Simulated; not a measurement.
The reference is CdS in the zinc blende structure (space group F-43m, No. 216; a = 5.7566 Å).

Structures relaxed with LDA, no spin-orbit coupling.

Base:

Simulated powder pattern, Cu Kα, λ = 1.54184 Å (kinematic, ideal powder, no thermal factors, no anomalous dispersion; the 14 strongest lines at most, above 2 %, up to 2θ = 90°):

```tsv
2θ (°)	I/Imax (%)	hkl
26.82	100	(111)
31.07	24	(200)
44.52	56	(220)
52.74	44	(311)
55.28	6.2	(222)
64.78	8.6	(400)
71.43	17	(331)
73.58	7.6	(420)
82.00	18	(422)
88.19	13	(511)
```

The change: every lattice vector is stretched by 2.00 %, atoms relaxed at fixed cell.

### Question
Where do the lines fall after the change?

### Answer

Simulated powder pattern, Cu Kα, λ = 1.54184 Å (kinematic, ideal powder, no thermal factors, no anomalous dispersion; the 14 strongest lines at most, above 2 %, up to 2θ = 90°):

```
2θ (°)  d (Å)  I/Imax (%)    hkl
------  -----  ----------  -----
26.29   3.390         100  (111)
30.45   2.936          23  (200)
43.60   2.076          56  (220)
51.63   1.770          44  (311)
54.11   1.695         6.3  (222)
63.36   1.468         8.7  (400)
69.82   1.347          17  (331)
71.91   1.313         7.7  (420)
80.06   1.199          18  (422)
86.03   1.130          13  (511)
```

The indices refer to the base's conventional cell; one index is shown for lines that coincide.

The cells carry an imposed strain or load. Whether these cells are dynamically stable was not tested.
